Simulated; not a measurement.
**V2O3: pressure series**

Take V2O3 in the corundum structure (space group R-3c, No. 167; a = 4.973 Å, c = 14.009 Å (hexagonal axes); ferromagnetic) as the base.

Cell and atoms are relaxed at each pressure.

Computed with an electronic-structure code, r2SCAN, PAW, cutoff 500 eV, no spin-orbit coupling.

Notes on the quantities. enthalpy: H = E + PV relative to the base's energy.

```tsv
case	shortest interatomic distance	enthalpy	largest site moment
base	3.722 bohr	–	1.54 μB
pressure 0.3 GPa	3.720 bohr	+0.02 eV/atom	1.54 μB
pressure 0.7 GPa	3.718 bohr	+0.04 eV/atom	1.54 μB
pressure 1.5 GPa	…	+0.09 eV/atom	1.54 μB
pressure 3 GPa	3.705 bohr	+0.19 eV/atom	1.53 μB
pressure 5 GPa	3.695 bohr	+0.31 eV/atom	1.53 μB
```

Problem. What belongs in the blanks?

Solution. 
- pressure 1.5 GPa, shortest interatomic distance: 3.713 bohr

Other magnetic orders, which the real material may have, were not ruled out. Load acts through the strain it causes; cell and atoms are relaxed under it. No phonon test of stability was made. Competing high-pressure phases were not computed. No Hubbard U is applied, and correlation can decide whether such a compound is a metal.
